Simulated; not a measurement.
Consider the formation energy of MgCl (I4/mmm) from the elements. Reaction: Mg (hcp) + 1/2 Cl2 (gas) → MgCl (I4/mmm). Negative: the products are lower in energy. The value is per atom of the solid.

MgCl (I4/mmm), 4 atoms in the cell; this is a structure built by hand that this text hasn't matched to a measured one, k-point mesh 10×10×10 on the run's own vectors.
```
MgCl
1.0
    0.00000    -4.03500     0.00000
    4.03500     0.00000     0.00000
   -2.01750     2.01750     5.98607
Mg Cl
2 2
Direct
  0.88241   0.88241   0.76483
  0.11759   0.11759   0.23517
  0.67088   0.67088   0.34177
  0.32912   0.32912   0.65823
```

Mg (hcp, P6₃/mmc), 2 atoms in the cell, k-point mesh 24×24×12 on the run's own vectors. Conventional cell: a = b = 3.195 Å, c = 5.197 Å, α = β = 90.00°, γ = 120.00°.

An isolated Cl2 molecule (singlet) in a box of 11 × 11 × 14 Å.

Plane-wave PAW calculations with the program, its default PAW set, cutoff 420 eV, 500 eV for r2SCAN. The structures are at rest with PBE; other levels are single points on them. HSE06 runs on coarser k-point meshes, mended by the PBE difference between the two meshes. Some cells are metallic or hold partly filled levels, where a hybrid on a coarse mesh is less sure. Neutral cells; Fermi-Dirac smearing of at most 0.10 eV in the solids, energies taken to zero width. The lattices are those relaxed with PBE, so at other levels the solids can be strained, which adds to the spread. A dispersion term (D3(BJ), or D4 for r2SCAN) was computed beside these levels and is taken off wherever the name lacks it. Static lattices, no vibrational contributions.

Q: Predict the value from r2SCAN.

A: -1.26 eV/atom, for Mg (hcp) + 1/2 Cl2 (gas) → MgCl (I4/mmm).

Q: List the value at the remaining levels and say how far they part.

A: 
| Level | value (eV/atom) | less r2SCAN |
|---|---|---|
| HSE06 | -1.18 | 0.08 |

The levels span 0.08 eV/atom, from r2SCAN (-1.26) to HSE06 (-1.18).
